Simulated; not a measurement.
## CaF2: thickness series

Take CaF₂ in the fluorite structure (space group Fm-3m, No. 225; a = 5.5110 Å) as the base. Axes: x, y, z lie along the cube axes.

Free-standing slabs (3 atom(s) a layer) normal to [111] with 15 Å of vacuum; in-plane cell held at bulk.

Calculations: unnamed code, PBE, PAW, cutoff 420 eV, spin-orbit coupling left out.

```tsv
case	gap character	smallest direct gap	band gap
base	–	7.39 eV	7.14 eV
1 layer	indirect, K–Γ (36 % along) → Γ	6.35 eV	6.18 eV
2 layers	indirect, Γ–M (83 % along) → Γ	6.74 eV	6.53 eV
3 layers	indirect, M → Γ	6.82 eV	6.61 eV
4 layers	indirect, M → Γ	…	…
5 layers	indirect, M → Γ	6.89 eV	6.68 eV
6 layers	indirect, M → Γ	6.91 eV	6.69 eV
```

Q: Complete the table.

A: 
- 4 layers, smallest direct gap: 6.87 eV
- 4 layers, band gap: 6.66 eV

No phonon test of stability was made. Labels are those of the standard path for the cell's own space group.
